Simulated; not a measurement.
The program is run on FeS₂ (Pa-3, 12 atoms in the cell), and the run fails. The aim is a self-consistent single point with DFT, PBE, plane waves, PAW files.

Cell that was meant: a = 5.3385 Å, b = 5.3385 Å, c = 5.3385 Å, α = 90.00°, β = 90.00°, γ = 90.00°.

Part of the input:

Input:
```yaml
  xc: pbe
  pseudopotentials:
    paw: { folder: ./paw }
    kind: paw_fr
magnetization:
  spin_orbit: true
scf:
  occupations:
    method: gaussian
```

The program printed (abridged):

```
Error: inconsistent input (magnetization.spin_orbit, magnetization.noncollinear): true requires noncollinear: true — spin–orbit coupling acts on 2-spinor wavefunctions; set both flags
```

### Question
Read the log: what does the program object to, and what is the fix?

### Answer
The fault is spin-orbit coupling without the non-collinear switch. Spin-orbit coupling mixes the two spin components, so the orbitals must be spinors. To fix it, switch non-collinear spin on with it, or drop the coupling. The program stopped before any SCF iteration.

An input that runs soundly differs in these lines (not the only fix; some lines may just follow from the change or write a value another way):
```diff
-    kind: paw_fr
-magnetization:
-  spin_orbit: true
+    kind: paw
```

With that input, the run converged in 10 iterations: free energy E − TS (on the zero of these files) -25144.5392 eV; top of the valence band (on the code's own zero) 13.43 eV; gap on the k-point mesh 0.67 eV; pressure 6.70 GPa; largest force (vector length) 0.543 eV/Å (DFT, PBE, plane waves, PAW files).

On the sound input: the starting cell comes from a database of computed structures (which also holds hypothetical and non-ambient phases and stackings), without a prior relaxation at this level. Its lattice was rescaled by a random factor within 2.5 % of one. With a pressure of about 7 GPa the cell is away from its equilibrium volume at this level. The program's pressure includes its estimate of the finite-basis (Pulay) stress.
